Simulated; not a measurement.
# PtS2 under a change: two layers a cell, second turned by 180° and shifted by a/√3 one way, start P6_3mc

Start from PtS2 in the CdI2 type structure (space group P-3m1, No. 164; a = 3.552 Å, c = 5.128 Å; layered, stacked along the Cartesian z axis).

The change: the layers are restacked (two layers a cell, second turned by 180° and shifted by a/√3 one way, start P6_3mc; a/√3 is a third of the long diagonal of a hexagonal layer's cell, and shifts in brackets are in units of the in-plane vectors) and relaxed.

The values are results of r2SCAN+rVV10/PAW, without spin-orbit coupling, not measurements. k-mesh 11×11×3 (Γ-centred); smearing 0.05 eV (Fermi–Dirac), for the changed cell.

| quantity | base | changed | shift |
|---|---|---|---|
| volume per atom | 18.68 Å³ | 19.31 Å³ | +0.63 Å³ |
| density | 7.68 g/cm³ | 7.43 g/cm³ | -0.25 g/cm³ |
| energy relative to the base (σ→0) | 0 meV/atom | +3 meV/atom | +3 meV/atom |
| band gap | 0.80 eV | 1.08 eV | +0.286 eV |
| gap character (in this cell's own zone, which can be folded) | – | indirect, k = (0, 0.091, 0) in the run's primitive reciprocal basis → Γ–M (54 % along) | – |

Cost of the whole job for the changed cell (relaxation, final SCF and bands): very roughly 3 core-minutes.

Spin-orbit coupling, missing from the scalar runs, can matter with Pt. Whether these cells are dynamically stable was not tested. Labels are those of the standard path for the cell's own space group.
